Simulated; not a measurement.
Data:

End structure of W on the 1x1 (100) surface of fcc Cu, one in a 2x2 cell, started at the site 'hollow Cu-Cu-Cu-Cu over Cu at depth 1.8 Å':

```
CELL_PARAMETERS angstrom
      5.13360     0.00000     0.00000
      0.00000     5.13360     0.00000
      0.00000     0.00000    24.50000
ATOMIC_POSITIONS crystal
  Cu 0.25000 0.25000 0.39086
  Cu 0.25000 0.75000 0.39086
  Cu 0.75000 0.25000 0.39086
  Cu 0.75000 0.75000 0.39086
  Cu 0.00000 0.00000 0.46272
  Cu 0.00000 0.50000 0.46272
  Cu 0.50000 0.00000 0.46272
  Cu 0.50000 0.50000 0.46272
  Cu 0.25000 0.25000 0.53784
  Cu 0.25000 0.75000 0.53696
  Cu 0.75000 0.25000 0.53696
  Cu 0.75000 0.75000 0.53639
  Cu 0.99235 0.99235 0.61146
  Cu 0.99235 0.50765 0.61146
  Cu 0.50765 0.99235 0.61146
  Cu 0.50765 0.50765 0.61146
  W  0.25000 0.25000 0.67835
```

Set-up: 17 atoms, 5.3 Å thick at the start under the adsorbate (thin: gaps and levels are the slab's own); mesh 6x6x1; 0.1 eV smearing; dipole correction on; 8 atoms held, the rest relaxed; symmetry of the start imposed; spin-polarised, no spin-orbit, no U, no dispersion correction. At the end it is bonded to 4 Cu. In PBE it is, or lies within 0.03 eV of, the lowest of the starts that converged.

A negative adsorption energy means that the adsorbate is more stable on the surface than in its reference.

Q: Estimate the change of the step from the bottom to the top vacuum level, against the clean slab that PBE returns for this input.

A: -0.90 eV

Q: Predict the adsorption energy against an atom of bcc W from PBE.

A: 4.80 eV

Q: What is the computed work function of the top face (PBE)?

A: 3.63 eV

Q: Estimate the change of the work function that PBE returns for this input.

A: -0.91 eV
